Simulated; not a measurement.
Base system: LiCl in the rock salt structure (space group Fm-3m, No. 225; a = 5.150 Å). Axes: x, y, z lie along the cube axes.

All numbers come from PBE, PAW, 420 eV (no spin-orbit coupling).

For the base:

```
Item        Value
--------  -------
Band gap  6.26 eV
```

It is then changed as follows: uniaxial strain ε_zz = +3.00 %, all other strain components held at zero, atoms relaxed at fixed cell.

**Question.** How does this affect the band gap?

**Answer.** The band gap falls by 0.21 eV to 6.05 eV.

Stability against distortions was not tested.
